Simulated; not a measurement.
The parent structure is MoSi$_{2}$ (space group I4/mmm, No. 139; a = 3.217 Å, c = 7.873 Å). Axes: x, y, z lie along a, b, c of the conventional cell.

Computed with PBE/PAW, scalar-relativistic without spin-orbit coupling.

Strains are applied to the cell and any free atomic positions relax; under biaxial strain the out-of-plane vector relaxes too; under stress the whole cell relaxes.

One change was made to it. Results:

```csv
quantity,base,after
energy relative to the base (free energy F),0 meV/atom,+0.211 eV/atom
band gap,zero,zero
```

Question: What was done to the base?
A. uniaxial strain ε_xx = −4.31 %
B. isotropic strain +5.74 %
C. uniaxial stress, 8 GPa tension along z
D. biaxial strain +2.59 %, plane normal [001], relaxed out of plane
E. tensor shear ε_xy = +0.68 %

Answer: B, isotropic strain +5.74 %. For comparison, the energy relative to the base in the other runs: biaxial strain +2.59 %, plane normal [001], relaxed out of plane gives +25 meV/atom; uniaxial stress, 8 GPa tension along z gives +6.5 meV/atom; uniaxial strain ε_xx = −4.31 % gives +33 meV/atom; tensor shear ε_xy = +0.68 % gives +1.5 meV/atom.

Without a gap, meshes like the base's 20×20×20 leave anisotropic stresses uncertain by several tenths of a GPa, and small strain energies with them. Beyond what the load breaks, stability against distortions was not tested. All final runs are without spin polarisation.
